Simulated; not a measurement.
Consider a 16-atom supercell of C in the graphite type structure (space group P6_3/mmc, No. 194; layered, stacked along the Cartesian z axis) at its relaxed geometry.

```xyz
16
Lattice="4.9300 0.0000 0.0000 -2.4650 4.2695 0.0000 -1.2325 -2.1348 6.7305" Properties=species:S:1:pos:R:3 pbc="T T T"
C      0.0000     0.0000     1.6826
C     -1.2325     2.1348     1.6826
C      2.4650     0.0000     1.6826
C      1.2325     2.1348     1.6826
C      0.0000     0.0000     5.0478
C     -1.2325     2.1348     5.0478
C      2.4650     0.0000     5.0478
C      1.2325     2.1348     5.0478
C      0.0000     1.4232     1.6826
C     -1.2325     3.5579     1.6826
C      2.4650     1.4232     1.6826
C      1.2325     3.5579     1.6826
C      1.2325     0.7116     5.0478
C      2.4650    -1.4232     5.0478
C     -1.2325     0.7116     5.0478
C      0.0000    -1.4232     5.0478
```

Calculations: PBE-D3(BJ), no SOC.

Base values:

```
Property    Value
--------  -------
Pressure  0.0 GPa
```

It is then changed as follows: one Li atom is added in an open site, starting 1.73 Å from the nearest host atom, atoms relaxed at fixed cell, starting from a slightly rattled geometry.

### Question
Predict the new final site of the added atom, pressure and largest displacement of a host atom from its site in the perfect cell.

### Answer
The final site of the added atom is 12 C at 2.27 Å; the pressure goes from zero to 3.7 GPa; the largest displacement of a host atom from its site in the perfect cell comes out as 0.72 Å.

In so small a cell the defect repeats every few ångströms: this is an ordered compound, not a dilute defect. A case with no gap was solved on a k-mesh chosen for an insulator, which is coarse for it. The final runs are not spin-polarised. The defect cell is not spin-polarised.
